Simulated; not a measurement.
## A computed series for MoSi2: response to strain

Start from MoSi2 (space group I4/mmm, No. 139; a = 3.202 Å, c = 7.819 Å). Axes: x, y, z lie along a, b, c of the conventional cell.

Strains are applied to the cell and any free atomic positions relax; under biaxial strain the out-of-plane vector relaxes too; under stress the whole cell relaxes.

Method: r2SCAN, no spin-orbit coupling.

Notes on the quantities. energy relative to the base: free energy F; pressure: mean of the normal stresses.

| change | energy relative to the base | pressure | volume per atom |
|---|---|---|---|
| base | 0 meV/atom | 0.0 GPa | 13.36 Å³ |
| biaxial strain +0.60 %, plane normal [001] | +1.5 meV/atom | -2.0 GPa | 13.49 Å³ |
| biaxial strain +0.99 %, plane normal [001] | +4.0 meV/atom | -3.2 GPa | 13.58 Å³ |
| isotropic strain −3.12 % | +89 meV/atom | 25.8 GPa | 12.15 Å³ |
| isotropic strain −0.81 % | +5.6 meV/atom | 5.7 GPa | 13.04 Å³ |
| uniaxial strain ε_xx = −1.64 % | +4.8 meV/atom | 3.6 GPa | 13.14 Å³ |
| uniaxial strain ε_xx = +2.38 % | +9.5 meV/atom | -4.6 GPa | 13.68 Å³ |
| tensor shear ε_yz = −1.29 % | +5.9 meV/atom | 0.1 GPa | 13.36 Å³ |
| tensor shear ε_yz = +0.98 % | +3.4 meV/atom | 0.1 GPa | 13.36 Å³ |
| uniaxial stress, 1 GPa tension along z | +0.1 meV/atom | – | 13.38 Å³ |

All final runs use the same 14×14×14 k-mesh. Without a gap, meshes like the base's 14×14×14 leave anisotropic stresses uncertain by several tenths of a GPa, and small strain energies with them. Beyond what the load breaks, stability against distortions was not tested. All final runs are without spin polarisation.
